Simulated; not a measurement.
## Worked example: self-consistent single point of BaS₃ (P-42_1m, 8 atoms in the cell) in the unnamed code

Method: PBEsol, PAW files made with PBE (plane waves; the unnamed code).

This input was run:

Unnamed-code input:
```yaml
# BaS3
crystal:
  lattice:
    - [6.951960, 0.000000, 0.000000]
    - [0.000000, 6.951960, 0.000000]
    - [0.000000, 0.000000, 4.216010]
  atoms:
    - { symbol: Ba, position: [0.500000, 0.500000, 0.000000] }
    - { symbol: Ba, position: [0.000000, 0.000000, 0.000000] }
    - { symbol: S, position: [0.677880, 0.822120, 0.475190] }
    - { symbol: S, position: [0.822120, 0.322120, 0.524810] }
    - { symbol: S, position: [0.322120, 0.177880, 0.475190] }
    - { symbol: S, position: [0.177880, 0.677880, 0.524810] }
    - { symbol: S, position: [0.500000, 0.000000, 0.211510] }
    - { symbol: S, position: [0.000000, 0.500000, 0.788490] }
kpoints:
  mp_grid: { grid: [3, 3, 5] }
hamiltonian:
  xc: pbesol
  pseudopotentials: { paw: { folder: ./paw }, kind: paw }
scf:
  occupations: { method: fermi_dirac, width: 0.05 }
output:
  forces: true
  eigenvalues: true
  stress: true
```

The program printed (abridged):

```
WARN basis.ecutwfc = 420 eV, the default
WARN dft: RAYON_NUM_THREADS=1 ignored (pool sized by the plan → 1); use --threads N
Pseudopotentials: kind: paw
Pseudopotential: Ba, paw, valence charge 10
Pseudopotential: S, paw, valence charge 6
Crystal: 8 atoms, lattice volume = 203.759 Å³
Basis set: ecut = 420 eV, 3995 PW (Γ), exchange–correlation on 96×96×60 points (8 copies of the dense FFT grid, shifted against one another)
Bands: 36, of which v1, the nominal top of the filled ones, is band 28 counted from 1 (27 counted from 0)
Symmetry: 8 space group operations
Space group: P-421m (ITA 113), of the structure as read, at distance tolerance 5.9e-5 Å
k-points: 9 of 45 (time reversal used)
PAW frozen core: Ba, regenerated for the run's functional, and the local potential with it
PAW frozen core: S, regenerated for the run's functional, and the local potential with it
Initial density: superposition of atomic densities (chi_scale 0.1, normalization cell, long waves kept (reshape's long-wave potential 0.00 eV rms))
Initial wavefunctions: pseudopotential atomic-orbital guess
Eigensolver: davidson
Functional: x = pbesol(κ = 0.804, μ = 0.12345679012345678), c = pbesol(β = 0.046)
SCF iter   1: F=—  HF=-17048.541595 eV  |F-HF|=—  |Δ(HF+E_count)|=         —  Δρ=4.87e-2  dr2=1.43e1  ethr=3.10e-3  ⟨swp⟩=12.1  Hψ=2097  notcnv=0
all-band conjugate gradients solve this SCF's bands
preconditioner: auto → Resta (q_TF=auto, 2.200 Å⁻¹)
SCF iter   2: F=—  HF=-17044.747234 eV  |F-HF|=—  |Δ(HF+E_count)|=    3.79e0  Δρ=2.20e-2  dr2=2.02e0  ethr=3.10e-3  ⟨swp⟩=4.9  Hψ=872  notcnv=0  defer=20
SCF iter   3: F=—  HF=-17044.065538 eV  |F-HF|=—  |Δ(HF+E_count)|=   6.82e-1  Δρ=7.00e-3  dr2=1.74e-1  ethr=3.10e-3  ⟨swp⟩=4.3  Hψ=630  notcnv=0  defer=20
SCF iter   4: F=—  HF=-17044.013278 eV  |F-HF|=—  |Δ(HF+E_count)|=   5.23e-2  Δρ=1.61e-3  dr2=6.36e-3  ethr=3.10e-4  ⟨swp⟩=4.0  Hψ=714  notcnv=0  defer=20
SCF iter   5: F=—  HF=-17044.014018 eV  |F-HF|=—  |Δ(HF+E_count)|=   7.40e-4  Δρ=5.57e-4  dr2=7.96e-4  ethr=1.14e-5  ⟨swp⟩=2.0  Hψ=497  notcnv=0  defer=20
SCF iter   6: F=—  HF=-17044.014206 eV  |F-HF|=—  |Δ(HF+E_count)|=   1.88e-4  Δρ=1.14e-4  dr2=3.60e-5  ethr=1.42e-6  ⟨swp⟩=2.0  Hψ=447  notcnv=0  defer=20
SCF iter   7: F=—  HF=-17044.014165 eV  |F-HF|=—  |Δ(HF+E_count)|=   4.03e-5  Δρ=2.98e-5  dr2=2.14e-6  ethr=6.42e-8  ⟨swp⟩=2.2  Hψ=528  notcnv=0  defer=20
SCF iter   8: F=-17044.014168 eV  HF=-17044.014168 eV  |F-HF|=3.98e-8  |Δ(HF+E_count)|=   2.07e-6  Δρ=5.28e-6  dr2=7.76e-8  ethr=1.79e-10  ⟨swp⟩=15.6  Hψ=2392  notcnv=0
SCF 1 converged in 8 iterations: F = -17044.014168 eV  dr2 = 7.76e-8
SCF converged after 8 iterations
Free energy (F): -17044.014168 eV
Harris-Foulkes:  -17044.014168 eV  (|F-HF|=3.98e-8)
Internal energy: -17044.014167 eV  (E = F + TS)
E sigma→0 (E₀):  -17044.014167 eV
Entropy (-TS):   -0.000000 eV (-0.000 meV/atom)
Fermi energy:    7.392780 eV
--- Per-component energies (eV) ---
  E_band       = -110.129212
  E_kinetic    = 949.414842
  E_local      = -1310.968420  (includes V_loc(G=0)·N_el)
  E_nonlocal   = 396.768473
  E_hartree    = 374.630630
  E_xc         = -920.258030
  E_vxc        = -750.704273  (∫ρ·V_xc dr)
  E_paw        = -13773.817286  (= ΣΔE_a)
  E_vpaw       = -143.900841  (= ΣTr[D̂ρ^β])
  E_aug_tail   = -0.000006  (compensation charges beyond the density's cutoff)
  E_ewald      = -2760.458941
  E_core_change = 0.674571  (= ΣΔE_core)
  E_smearing   = -0.000000  (= −TS)
  E_closure    = 0.000000  (closes the sum)
  Σ components = -17044.014168   (vs F -17044.014168, Δ=0.00e0)
--- Forces (eV/Å), atoms counted from 1 ---
  atom   1  Ba    -0.00000000    -0.00000000     0.00000000
  atom   2  Ba    -0.00000000     0.00000000     0.00000000
  atom   3  S      0.15674841    -0.15674841     0.09954480
  atom   4  S     -0.15674841    -0.15674841    -0.09954480
  atom   5  S     -0.15674841     0.15674841     0.09954480
  atom   6  S      0.15674841     0.15674841    -0.09954480
  atom   7  S     -0.00000000     0.00000000    -0.21693222
  atom   8  S     -0.00000000    -0.00000000     0.21693222
  max |Σ_I F_I| component: 8.61e-17 eV/Å
--- Stress (GPa, compression-positive) ---
       -2.066369       0.000000       0.000000
        0.000000      -2.066369      -0.000000
        0.000000      -0.000000      -2.108078
  P = ⅓ Tr σ = -2.0803 GPa (-20.803 kbar)
  The stress holds the Pulay correction. Without it, at fixed plane waves, as pw.x and ABINIT print it: P = -2.1061 GPa
--- Band table (eV; the first three rows and the last of 9) ---
  k-point 0: bands = ["-20.2742", "-20.2612", "-8.9958", "-8.7524", "-6.7329", "-6.7329", "-5.5432", "-5.5432", "-5.2760", "-5.2510", "-4.7283", "-4.7283", "-2.9833", "-2.9576", "1.2967", "1.2967", "2.5314", "2.6478", "3.0625", "3.0625", "3.1941", [...]
  k-point 1: bands = ["-20.2627", "-20.2506", "-8.9711", "-8.7006", "-6.5800", "-6.5800", "-5.5099", "-5.5099", "-5.4764", "-5.4419", "-4.9004", "-4.9004", "-3.0542", "-2.9185", "1.1926", "1.1926", "1.9252", "2.5234", "2.9761", "2.9761", "3.5929", [...]
  k-point 2: bands = ["-20.2441", "-20.2335", "-8.9345", "-8.6127", "-6.2157", "-6.2157", "-5.7400", "-5.7259", "-5.4647", "-5.4647", "-5.2901", "-5.2901", "-3.1632", "-2.9706", "1.0411", "1.0411", "1.4766", "2.4064", "2.8355", "2.8355", "4.2423", [...]
  k-point 8: bands = ["-20.2400", "-20.2373", "-8.8239", "-8.7436", "-6.4499", "-6.4399", "-5.5428", "-5.5062", "-5.5034", "-5.4269", "-5.1732", "-5.1069", "-3.2055", "-3.1315", "0.9848", "1.1053", "1.8167", "2.0870", "2.9089", "2.9712", "4.1822", [...]
```

The run converged in 8 iterations.

The starting cell comes from a database of computed structures (which also holds hypothetical and non-ambient phases and stackings), without a prior relaxation at this level. The unnamed code's pressure includes its estimate of the finite-basis (Pulay) stress.
